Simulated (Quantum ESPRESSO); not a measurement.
# Relaxation of cell and atoms of Cs (Im-3m, 1 atom in the cell) at several settings

```
CELL_PARAMETERS angstrom
     -3.07215     3.07215     3.07215
      3.07215    -3.07215     3.07215
      3.07215     3.07215    -3.07215
ATOMIC_POSITIONS crystal
  Cs 0.00000 0.00000 0.00000
```

Base: PBE, PSlibrary ultrasoft (PBE) pseudopotentials (Quantum ESPRESSO). Its settings: ecutwfc = 40 Ry; ecutrho = 280 Ry; occupations = smearing; smearing = methfessel-paxton; degauss = 0.0099958 Ry; potentials = {Cs: Cs.pbe-spn-rrkjus_psl.1.0.0.UPF}; K_POINTS = automatic 10 10 10 0 0 0; conv_thr = 1e-10 Ry. Starting volume 115.98 Å³ per atom.

Each line gives the change from the base single point and the result:

- calculation: scf → vc-relax; tprnfor: true → default; tstress: true → default; ecutwfc: 40 Ry → 24 Ry; ecutrho: 280 Ry → 168 Ry: pressure -0.01 GPa; final cell a = b = c = 5.3211 Å, α = β = γ = 109.47°; final volume per atom 115.98 Å³; relaxation steps 0 (the pressure was already within the stopping threshold, so this is the starting cell, not a relaxed volume); free energy against the base single point 5.2 meV/atom, from the lower cutoffs alone.
- calculation: scf → vc-relax; tprnfor: true → default; tstress: true → default; press: default → 20 kbar: pressure 1.99 GPa; final cell a = 4.546 Å, b = 4.546 Å, c = 4.546 Å, α = 109.47°, β = 109.47°, γ = 109.47°; final volume per atom 72.33 Å³; relaxation steps 10; free energy against the base single point 197.2 meV/atom.
- calculation: scf → vc-relax; tprnfor: true → default; tstress: true → default; vdw_corr: default → grimme-d3; dftd3_version: default → 4; dftd3_threebody: default → false [DFT, PBE-D3(BJ), plane waves, PSlibrary ultrasoft (PBE) pseudopotentials]: pressure -0.03 GPa; final cell a = 5.249 Å, b = 5.249 Å, c = 5.249 Å, α = 109.47°, β = 109.47°, γ = 109.47°; final volume per atom 111.36 Å³; relaxation steps 9.

The starting cell comes from a database of computed structures (which also holds hypothetical and non-ambient phases and stackings), without a prior relaxation at this level. Its lattice was rescaled by a random factor within 2.5 % of one. Cs is very soft, so even the small pressures left at the end of these runs leave the equilibrium volume noticeably uncertain.
